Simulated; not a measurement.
# Cl on the 1x1 (100) surface of rock-salt ZrC (cut with top plane C + Zr), one in a 1x1 cell, started at the site 'hollow C-C-Zr-Zr'

Host crystal: rock-salt ZrC, a metal or without a clear band gap (PBE).

Computed with PBE (plane waves to 420 eV, PAW).

Model: 9-atom slab, 7.0 Å thick at the start under the adsorbate (thin: gaps and levels are the slab's own), 8x8x1 mesh, Fermi-Dirac 0.1 eV, dipole correction, 4 atoms held, the rest relaxed; symmetry of the start imposed; no spin, no spin-orbit, no U, no dispersion correction. At the end it is bonded to 2 Zr. In PBE it is, or lies within 0.03 eV of, the lowest of the starts that converged.

- adsorption energy against ½ Cl2(g): -1.01 eV
- work function of the top face: 6.32 eV
- change of the work function: 2.40 eV
- change of the step from the bottom to the top vacuum level, against the clean slab: 2.38 eV
- energy released by relaxation: 0.46 eV
- height of the binding atom over the mean of the host atoms within 0.3 Å of the top one: 219.1 pm
- nearest host atoms of the binding atom: 2 Zr at 2.64 Å, 2 C at 2.86 Å (periodic images counted)
- largest move of a host atom: 0.21 Å
- cost: about 2.4 core-minutes (a rough figure)

A negative adsorption energy means that the adsorbate is more stable on the surface than in its reference.
